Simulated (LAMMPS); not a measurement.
System: Cu (fcc), a cell 114 Å long along the (001) normal (6076 atoms) with 50 % of it melted and the whole then held at 950 K and zero normal pressure.

Model: classical MD, pair style eam/alloy, file CuNi.eam.alloy, run in LAMMPS.

| Quantity | Value |
|---|---|
| interface speed (growth positive) | 126 ± 7 m/s |
| direction | the crystal grows |
| cost | roughly 6 core-minutes |

Potential: file CuNi.eam.alloy of the LAMMPS distribution; its header cites Onat and Durukanoglu, J Phys Cond Matt, 26, 035404 (2014).

The ± values are statistical; the model's systematic error is not in them.

```
t (ps)  crystalline share
------  -----------------
0.000               0.504
3.000               0.578
6.000               0.632
9.000               0.715
12.00               0.763
15.00               0.840
18.00               0.894
```
